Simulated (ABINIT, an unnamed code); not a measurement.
An ABINIT input for a self-consistent single point of LaBi3 (Pm-3m, 4 atoms in the cell) (DFT, LDA (PW92), plane waves, PAW (JTH v2.0 LDA PAW)):

```
# LaBi3, JTH v2.0 LDA PAW
pp_dirpath "./"
pseudos "La.LDA_PW-JTH.xml, Bi.LDA_PW-JTH.xml"
acell 3*1.0 Angstrom
rprim
         4.8864760000    0.0000000000    0.0000000000
         0.0000000000    4.8864760000    0.0000000000
         0.0000000000    0.0000000000    4.8864760000
natom 4
ntypat 2
znucl 57 83
typat 1 2 2 2
xcart
         0.0000000000    0.0000000000    0.0000000000
         4.6170506773    0.0000000000    4.6170506773
         0.0000000000    4.6170506773    4.6170506773
         4.6170506773    4.6170506773    0.0000000000
ecut 26 Ha
pawecutdg 52 Ha
ixc 7
occopt 3
tsmear 0.05 eV
nband 36
kptopt 1
ngkpt 5 5 5
nshiftk 1
shiftk 0 0 0
nstep 100
tolvrs 1.0e-12
prtwf 0
prtden 0
prtvol 1
enunit 1
```

Q: Give the unnamed-code input for the same structure, mesh, smearing and functional.

A: This is the input that was run; spellings and numerical settings could be chosen otherwise.

Unnamed-code input:
```yaml
# LaBi3
crystal:
  lattice:
    - [4.88647600, 0.00000000, 0.00000000]
    - [0.00000000, 4.88647600, 0.00000000]
    - [0.00000000, 0.00000000, 4.88647600]
  atoms:
    - { symbol: La, position: [0.00000000, 0.00000000, 0.00000000] }
    - { symbol: Bi, position: [0.50000000, 0.00000000, 0.50000000] }
    - { symbol: Bi, position: [0.00000000, 0.50000000, 0.50000000] }
    - { symbol: Bi, position: [0.50000000, 0.50000000, 0.00000000] }
basis:
  ecutwfc: 420.0
kpoints:
  mp_grid:
    grid: [5, 5, 5]
hamiltonian:
  xc: lda
  pseudopotentials:
    paw: { folder: ./paw }
    kind: paw
scf:
  occupations:
    method: fermi_dirac
    width: 0.05
output:
  forces: true
  eigenvalues: true
  stress: true
```

Basis settings and potentials, where a program has them, do not carry over. This input uses DFT, LDA (PW92), plane waves, PAW files made with PBE. LDA parametrisations can differ slightly between programs.

The starting cell comes from a database of computed structures (which also holds hypothetical and non-ambient phases and stackings), without a prior relaxation at this level. Its lattice was rescaled by a random factor within 2.5 % of one. For this run, on top of that: lattice scaled by 0.98.
